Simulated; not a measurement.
**A self-consistent single point of Fe3Ge (I4mm, 4 atoms in the cell) with the unnamed code**

Method of the run: PBEsol, default PAW files made with PBE (plane waves; the unnamed code).

Input as run:

Unnamed-code input:
```yaml
crystal:
  lattice:
    - [0.000000, 2.866958, 2.866958]
    - [2.866958, 0.000000, 2.866958]
    - [2.866958, 2.866958, 0.000000]
  atoms:
    - { symbol: Fe, position: [0.508720, 0.508720, 0.491280], spin: 4.0 }
    - { symbol: Fe, position: [0.250000, 0.250000, 0.250000], spin: 4.0 }
    - { symbol: Fe, position: [0.750000, 0.750000, 0.750000], spin: 4.0 }
    - { symbol: Ge, position: [0.000000, 0.000000, 0.000000] }
basis:
  ecutwfc: 420.0
kpoints:
  mp_grid: { grid: [5, 5, 5] }
hamiltonian:
  xc: pbesol
  pseudopotentials: { kind: paw }
magnetization:
  spin_polarized: true
scf:
  occupations: { method: gaussian, width: 0.1 }
output:
  forces: true
  eigenvalues: true
  stress: true
```

The program printed (abridged):

```
WARN dft: RAYON_NUM_THREADS=1 ignored (pool sized by the plan → 1); use --threads N
Pseudopotentials: kind: paw
Pseudopotential: Fe, paw, valence charge 16
Pseudopotential: Ge, paw, valence charge 14
Crystal: 4 atoms, lattice volume = 47.130 Å³
Basis set: ecut = 420 eV, 941 PW (Γ), exchange–correlation on 60×60×60 points (8 copies of the dense FFT grid, shifted against one another)
Bands: 45, of which v1, the nominal top of the filled ones, is band 31 counted from 1 (30 counted from 0)
Symmetry: 8 space group operations
Space group: I4mm (ITA 107), of the structure as read, at distance tolerance 3.6e-5 Å
Magnetic group: BNS 107.227 (UNI 887), of the structure as read, at distance tolerance 3.6e-5 Å
k-points: 18 of 125 (time reversal used)
PAW frozen core: Fe, regenerated for the run's functional, and the local potential with it
PAW frozen core: Ge, regenerated for the run's functional, and the local potential with it
Initial density: superposition of atomic densities (chi_scale 0.1, normalization cell)
Starting moments: Σ|m| = 12 μB on 3 of 4 sites
Initial wavefunctions: pseudopotential atomic-orbital guess
Eigensolver: davidson
Functional: x = pbesol(κ = 0.804, μ = 0.12345679012345678), c = pbesol(β = 0.046)
SCF iter   1: F=—  HF=-17600.594647 eV  |F-HF|=—  |Δ(HF+E_count)|=         —  Δρ=1.98e-1 (↑1.98e-1 ↓1.14e-1)  dr2=3.16e0  dr2_m=1.01e1  M=6.385 μB ∫|m|=6.659 μB  β_m=0.30  ethr=3.10e-3  ⟨swp⟩=6.5  Hψ=5608  notcnv=0  defer=8
Mixer restart at iter 1: flushing history
all-band conjugate gradients solve this SCF's bands
preconditioner: auto → Kerker (q_TF=auto, 2.856 Å⁻¹)
spin=Collinear: Kerker preconditioning applied to the charge; magnetization (m = ρ↑ − ρ↓) channel mixes plain (no charge-response kernel on spin).
SCF iter   2: F=—  HF=-17598.870500 eV  |F-HF|=—  |Δ(HF+E_count)|=    1.72e0  Δρ=1.01e-1 (↑1.01e-1 ↓8.58e-2)  dr2=4.32e-1  dr2_m=3.69e0  M=6.705 μB ∫|m|=7.010 μB  β_m=0.49  ethr=3.10e-3  ⟨swp⟩=2.7  Hψ=2580  notcnv=0  defer=164
SCF iter   3: F=—  HF=-17600.331030 eV  |F-HF|=—  |Δ(HF+E_count)|=    1.46e0  Δρ=4.92e-2 (↑4.92e-2 ↓4.48e-2)  dr2=1.51e-1  dr2_m=9.23e-1  M=6.217 μB ∫|m|=6.584 μB  β_m=0.64  ethr=6.96e-4  ⟨swp⟩=3.5  Hψ=3039  notcnv=0  defer=164
SCF iter   4: F=—  HF=-17600.612417 eV  |F-HF|=—  |Δ(HF+E_count)|=         —  Δρ=1.18e-2 (↑7.91e-3 ↓1.18e-2)  dr2=1.37e-1  dr2_m=1.94e-2  M=5.963 μB ∫|m|=6.355 μB  β_m=0.64  ethr=2.43e-4  ⟨swp⟩=2.1  Hψ=2571  notcnv=0  defer=161
Mixer restart at iter 4: flushing history
SCF iter   5: F=—  HF=-17600.580448 eV  |F-HF|=—  |Δ(HF+E_count)|=   3.20e-2  Δρ=9.96e-3 (↑9.96e-3 ↓6.46e-3)  dr2=1.58e-2  dr2_m=2.43e-2  M=5.864 μB ∫|m|=6.243 μB  β_m=0.82  ethr=2.22e-4  ⟨swp⟩=2.0  Hψ=2177  notcnv=0  defer=161
SCF iter   6: F=—  HF=-17600.577550 eV  |F-HF|=—  |Δ(HF+E_count)|=   2.90e-3  Δρ=3.92e-3 (↑1.00e-3 ↓3.92e-3)  dr2=1.12e-2  dr2_m=1.49e-3  M=5.875 μB ∫|m|=6.247 μB  β_m=0.87  ethr=2.55e-5  ⟨swp⟩=2.0  Hψ=3111  notcnv=0  defer=153
SCF iter   7: F=—  HF=-17600.578859 eV  |F-HF|=—  |Δ(HF+E_count)|=   1.31e-3  Δρ=4.86e-3 (↑4.86e-3 ↓1.73e-3)  dr2=1.33e-2  dr2_m=1.14e-3  M=5.828 μB ∫|m|=6.193 μB  β_m=0.83  ethr=1.80e-5  ⟨swp⟩=2.0  Hψ=2864  notcnv=0  defer=153
SCF iter   8: F=—  HF=-17600.578224 eV  |F-HF|=—  |Δ(HF+E_count)|=   6.35e-4  Δρ=2.64e-3 (↑2.64e-3 ↓8.35e-4)  dr2=3.71e-3  dr2_m=4.22e-4  M=5.836 μB ∫|m|=6.200 μB  β_m=0.68  ethr=1.80e-5  ⟨swp⟩=2.3  Hψ=2391  notcnv=0  defer=153
SCF iter   9: F=—  HF=-17600.577229 eV  |F-HF|=—  |Δ(HF+E_count)|=   9.95e-4  Δρ=4.10e-4 (↑4.10e-4 ↓3.27e-4)  dr2=1.95e-4  dr2_m=1.07e-6  M=5.853 μB ∫|m|=6.218 μB  β_m=0.73  ethr=5.99e-6  ⟨swp⟩=2.5  Hψ=2306  notcnv=0  defer=153
SCF iter  10: F=—  HF=-17600.577224 eV  |F-HF|=—  |Δ(HF+E_count)|=   4.52e-6  Δρ=1.34e-4 (↑9.42e-5 ↓1.34e-4)  dr2=1.86e-5  dr2_m=3.45e-7  M=5.856 μB ∫|m|=6.221 μB  β_m=0.66  ethr=3.15e-7  ⟨swp⟩=2.1  Hψ=2258  notcnv=0  defer=153
SCF iter  11: F=—  HF=-17600.577223 eV  |F-HF|=—  |Δ(HF+E_count)|=   1.33e-6  Δρ=6.81e-5 (↑3.44e-5 ↓6.81e-5)  dr2=1.16e-6  dr2_m=8.92e-7  M=5.858 μB ∫|m|=6.223 μB  β_m=0.83  ethr=2.99e-8  ⟨swp⟩=2.0  Hψ=2295  notcnv=0  defer=153
SCF iter  12: F=—  HF=-17600.577224 eV  |F-HF|=—  |Δ(HF+E_count)|=   1.52e-6  Δρ=4.78e-5 (↑2.95e-5 ↓4.78e-5)  dr2=5.76e-7  dr2_m=4.74e-7  M=5.860 μB ∫|m|=6.225 μB  β_m=0.92  ethr=1.88e-9  ⟨swp⟩=2.1  Hψ=2185  notcnv=0  defer=153
SCF iter  13: F=—  HF=-17600.577225 eV  |F-HF|=—  |Δ(HF+E_count)|=   5.56e-7  Δρ=2.77e-5 (↑2.77e-5 ↓1.67e-5)  dr2=7.73e-7  dr2_m=1.89e-8  M=5.863 μB ∫|m|=6.228 μB  β_m=0.96  ethr=9.29e-10  ⟨swp⟩=2.0  Hψ=2425  notcnv=0  defer=153
SCF iter  14: F=—  HF=-17600.577225 eV  |F-HF|=—  |Δ(HF+E_count)|=   8.81e-8  Δρ=1.00e-5 (↑1.00e-5 ↓5.30e-6)  dr2=9.96e-8  dr2_m=5.16e-9  M=5.862 μB ∫|m|=6.227 μB  β_m=0.98  ethr=9.29e-10  ⟨swp⟩=1.9  Hψ=1818  notcnv=0  defer=153
SCF iter  15: F=-17600.577225 eV  HF=-17600.577225 eV  |F-HF|=1.56e-8  |Δ(HF+E_count)|=   2.32e-8  Δρ=5.17e-6 (↑1.46e-6 ↓5.17e-6)  dr2=1.82e-8  dr2_m=1.63e-9  M=5.862 μB ∫|m|=6.227 μB  ethr=1.61e-10  ⟨swp⟩=7.1  Hψ=6558  notcnv=0
SCF 1 converged in 15 iterations: F = -17600.577225 eV  dr2 = 1.82e-8
SCF converged after 15 iterations
Magnetization: 5.8624 μB (33.9312 up, 28.0688 down)
Absolute magnetization: 6.2275 μB (∫|ρ↑−ρ↓|, with the PAW one-centre terms)
Spin contamination: 0.0852 ħ² per cell (⟨S²⟩ above its minimum at these occupations)
Per-site moments (μB): [2.5379, 1.7166, 1.7166, -0.0474]
Free energy (F): -17600.577225 eV
Harris-Foulkes:  -17600.577225 eV  (|F-HF|=1.56e-8)
Internal energy: -17600.555115 eV  (E = F + TS)
E sigma→0 (E₀):  -17600.566170 eV
Entropy (-TS):   -0.022110 eV (-5.527 meV/atom)
Fermi energy:    18.268636 eV
--- Per-component energies (eV) ---
  E_band       = -667.698330
  E_kinetic    = 1170.746439
  E_local      = -8101.800746  (includes V_loc(G=0)·N_el)
  E_nonlocal   = 1084.088767
  E_hartree    = 3456.721500
  E_xc         = -427.991440
  E_vxc        = -521.356883  (∫ρ·V_xc dr)
  E_paw        = -5988.250145  (= ΣΔE_a)
  E_vpaw       = -1212.819246  (= ΣTr[D̂ρ^β])
  E_aug_tail   = 0.002570  (compensation charges beyond the density's cutoff)
  E_ewald      = -8795.527601
  E_core_change = 1.455541  (= ΣΔE_core)
  E_smearing   = -0.022110  (= −TS)
  E_closure    = -0.000000  (closes the sum)
  Σ components = -17600.577225   (vs F -17600.577225, Δ=0.00e0)
--- Forces (eV/Å), atoms counted from 1 ---
  atom   1  Fe     0.00000000     0.00000000    -0.34425236
  atom   2  Fe     0.00000000     0.00000000     0.14722228
  atom   3  Fe     0.00000000    -0.00000000     0.14722228
  atom   4  Ge    -0.00000000     0.00000000     0.04981390
  max |Σ_I F_I| component: 6.10e-6 eV/Å
--- Stress (GPa, compression-positive) ---
       -8.388593       0.000000      -0.000000
        0.000000      -8.388593       0.000000
       -0.000000       0.000000      -8.407701
  P = ⅓ Tr σ = -8.3950 GPa (-83.950 kbar)
  The stress holds the Pulay correction. Without it, at fixed plane waves, as pw.x and ABINIT print it: P = -8.4806 GPa
--- Band table (eV; the first three rows and the last of 36) ---
  k-point 0 ↑: bands = ["-70.0068", "-69.1315", "-69.1194", "-36.2012", "-36.2012", "-36.2002", "-35.3627", "-35.3621", "-35.3621", "-35.3030", "-35.3025", "-35.3025", "-6.2751", "-6.2750", "-6.2750", "-6.2482", "-6.2482", "6.2186", "13.8365", [...]
  k-point 1 ↑: bands = ["-70.0062", "-69.1307", "-69.1207", "-36.2029", "-36.2028", "-36.2002", "-35.3567", "-35.3559", "-35.3520", "-35.3140", "-35.3074", "-35.3070", "-6.2758", "-6.2743", "-6.2742", "-6.2473", "-6.2473", "6.7174", "13.2012", [...]
  k-point 2 ↑: bands = ["-70.0052", "-69.1281", "-69.1242", "-36.2056", "-36.2051", "-36.2001", "-35.3429", "-35.3421", "-35.3387", "-35.3299", "-35.3187", "-35.3183", "-6.2770", "-6.2732", "-6.2731", "-6.2458", "-6.2458", "7.9091", "11.5800", [...]
  k-point 17 ↓: bands = ["-67.1476", "-67.1442", "-67.0481", "-33.5291", "-33.5263", "-33.4449", "-33.4123", "-33.3781", "-33.3689", "-33.2698", "-33.2155", "-33.2094", "-6.2892", "-6.2812", "-6.2802", "-6.2646", "-6.2591", "8.7732", "12.2640", [...]
```

The run converged in 15 iterations.

The starting cell comes from a database of computed structures (which also holds hypothetical and non-ambient phases and stackings), without a prior relaxation at this level. Its lattice was rescaled by up to half a per cent. One Fe atom was moved a little off its site along z on purpose, which lowers the symmetry to I4mm; the undisplaced crystal is cubic (Fm-3m, D0₃ type). The magnetic order is the one reached from the typed start; others were not searched systematically. With a pressure of about -8 GPa the cell is away from its equilibrium volume at this level. The unnamed code's pressure includes its estimate of the finite-basis (Pulay) stress.
